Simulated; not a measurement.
The reference is KF in the rock salt structure (space group Fm-3m, No. 225; a = 5.421 Å). Axes: x, y, z lie along the cube axes.

Method: PBE, PAW, 420 eV (no spin-orbit coupling).

Before the change:

Pressure: 0.00 GPa
Gap character: direct at Γ
Valence-band top at Γ: 0.00, 0.00, 0.00 eV
Band gap: 5.96 eV

One thing is altered: the cell is stretched by 3.00 % along z with no lateral relaxation, atoms relaxed at fixed cell.

Problem. Estimate the effect on the pressure, gap character, valence-band top at Γ, energy relative to the base and band gap.

Solution. The pressure (mean of the normal stresses, compression positive) goes from zero to -0.74 GPa; the gap character remains direct at Γ; the valence-band top at Γ (three highest levels, from the VBM) changes from 0.00, 0.00, 0.00 eV to 0.00, 0.00, -0.03 eV; the energy rises by 2.8 meV/atom; the band gap drops by 0.16 eV (5.96 eV → 5.80 eV).

The cells carry an imposed strain or load. No phonon test of stability was made. k-point labels follow each cell's own Brillouin zone.
